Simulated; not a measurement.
ZrSe2, response to strain

The reference is ZrSe₂ in the CdI2 type structure (space group P-3m1, No. 164; a = 3.735 Å, c = 6.032 Å; layered, stacked along the Cartesian z axis). Axes: x lies along a and z along c of the hexagonal cell.

Strains are applied to the cell and any free atomic positions relax; under biaxial strain the out-of-plane vector relaxes too.

Computed with PBE-D3(BJ) (plane waves to 420 eV, PAW, without spin-orbit coupling).

Notes on the quantities. pressure: mean of the normal stresses, compression positive.

```json
[
 {"change": "base", "pressure": "0.0 GPa", "shortest interatomic distance": "2.684 Å", "space group": "P-3m1 (No. 164)"},
 {"change": "biaxial strain −2.46 %, plane normal [001], relaxed out of plane", "pressure": "2.2 GPa", "shortest interatomic distance": "2.668 Å", "space group": "P-3m1 (No. 164)"},
 {"change": "biaxial strain +1.08 %, plane normal [001], relaxed out of plane", "pressure": "-0.9 GPa", "shortest interatomic distance": "2.692 Å", "space group": "P-3m1 (No. 164)"},
 {"change": "biaxial strain +3.42 %, plane normal [001], relaxed out of plane", "pressure": "-2.6 GPa", "shortest interatomic distance": "2.710 Å", "space group": "P-3m1 (No. 164)"},
 {"change": "isotropic strain +0.15 %", "pressure": "-0.2 GPa", "shortest interatomic distance": "2.686 Å", "space group": "P-3m1 (No. 164)"},
 {"change": "uniaxial strain ε_yy = −1.66 %", "pressure": "0.8 GPa", "shortest interatomic distance": "2.671 Å", "space group": "C2/m (No. 12)"},
 {"change": "tensor shear ε_xy = +1.51 %", "pressure": "0.0 GPa", "shortest interatomic distance": "2.673 Å", "space group": "P-1 (No. 2)"},
 {"change": "tensor shear ε_xy = −1.34 %", "pressure": "0.0 GPa", "shortest interatomic distance": "2.675 Å", "space group": "P-1 (No. 2)"},
 {"change": "tensor shear ε_xz = +0.35 %", "pressure": "0.0 GPa", "shortest interatomic distance": "2.684 Å", "space group": "P-1 (No. 2)"},
 {"change": "tensor shear ε_xz = +3.86 %", "pressure": "0.3 GPa", "shortest interatomic distance": "2.676 Å", "space group": "P-1 (No. 2)"}
]
```

No phonon test of stability was made. The final runs are not spin-polarised.

The program is a code for electronic structure.
